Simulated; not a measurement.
Adsorption energy and surface dipole of H on the 1x1 (100) surface of rock-salt TiN (cut with top plane N + Ti), one in a 1x1 cell, started at the site 'bridge N-Ti (span 2.1 Å)', worked from the runs' numbers; total energies count from the potentials' own zero.

Host crystal: rock-salt TiN, a metal or without a clear band gap (PBE).

All values below come from PBE (plane waves to 420 eV, PAW).

Set-up: 9 atoms, 6.5 Å thick at the start under the adsorbate (thin: gaps and levels are the slab's own); mesh 10x10x1; 0.1 eV smearing; dipole correction on; 4 atoms held, the rest relaxed; held to the start's symmetry, so lower structures may exist; no spin, no spin-orbit, no U, no dispersion correction. At the end it is bonded to Ti. In PBE it is, or lies within 0.03 eV of, the lowest of the starts that converged.

```json
[
 {"quantity": "slab with the adsorbate", "value": "-11562.088 eV"},
 {"quantity": "clean slab, same cell and mesh", "value": "-11546.968 eV"},
 {"quantity": "reference, ½ H2(g)", "value": "-15.872 eV"},
 {"quantity": "area of the cell", "value": "9.02 Å²"},
 {"quantity": "change of the step from the bottom to the top vacuum level", "value": "3.719 eV"}
]
```

What is the adsorption energy against this reference?

E(slab + adsorbate) − E(slab) − E(reference) = 0.75 eV, so in this state the adsorbate is less stable than in the reference, at a coverage of 11.09 a nm².

What dipole does adsorption add to the slab along the outward normal (Helmholtz relation, ε₀ = 0.005526 e/(V·Å))?

p = −ε₀·A·ΔV = -0.185 e·Å = -0.89 D; its negative end points to the vacuum, which raises the vacuum level.
